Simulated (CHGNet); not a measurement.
# AlB2-type AlB2

The numbers are results of the machine-learned potential CHGNet 0.3.0 (trained on PBE and PBE+U data), not measurements.

Cell (relaxed at this level):

```cif
data_AlB2
_chemical_formula_sum 'Al1 B2'
_space_group_name_H-M_alt 'P 1'
_space_group_IT_number 1
_cell_length_a 3.00720
_cell_length_b 3.00720
_cell_length_c 3.26481
_cell_angle_alpha 90.000
_cell_angle_beta 90.000
_cell_angle_gamma 120.000
loop_
_space_group_symop_operation_xyz
  'x, y, z'
loop_
_atom_site_label
_atom_site_type_symbol
_atom_site_fract_x
_atom_site_fract_y
_atom_site_fract_z
_atom_site_occupancy
Al1 Al 0.00000 0.00000 0.00000 1
B1 B 0.66667 0.33333 0.50000 1
B2 B 0.33333 0.66667 0.50000 1
```

For AlB2-type AlB2, the lattice parameter a is 3.007 Å and the c axis length is 3.265 Å.

Measured, for comparison: lattice constant a 3.006 Å, lattice parameter c 3.255 Å (300 K, not corrected to a static lattice, Al-deficient sample, Al0.89B2; as tabulated in Loa et al. (2002), arXiv:cond-mat/0206051). Computed (rounded) less measured: lattice constant a 0.0 %, lattice parameter c +0.3 %.

A machine-learned potential is trained on density-functional data: it inherits that level's misses and adds fitting errors of its own.

Note: the model gives imaginary modes for this phase (in the spectrum interpolated from a supercell); the model's elastic tensor is not positive definite here.
